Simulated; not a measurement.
```xyz
8
Lattice="3.9087 0.0000 0.0000 -1.9543 3.3850 0.0000 0.0000 0.0000 25.6013" Properties=species:S:1:pos:R:3 pbc="T T T"
Ca     0.0000     0.0000     0.0000
Ca     0.0000     4.5134     3.2009
Ca     0.0000     2.2567     6.3927
Ca     0.0000     0.0000     9.5924
Ca     0.0000     2.2567    12.8007
Ca     0.0000     0.0000    16.0089
Ca     0.0000     2.2567    19.2087
Ca     0.0000     4.5134    22.4005
```

Level of theory: PBE (plane waves to 420 eV, PAW). Spin–orbit coupling is left out. Its k-point mesh 27×27×6, Fermi–Dirac width 0.1 eV.

Problem. Which polytype is this, and how does it compare with the cubic form?

Solution. Ca 8H (hcchhhcc), stacking ACBABABC, hexagonality 50 %, space group P-6m2 (a stacking that need not occur in nature); +3 meV/atom against 3C, layer spacing over a = 0.8187 (ideal 0.8165).
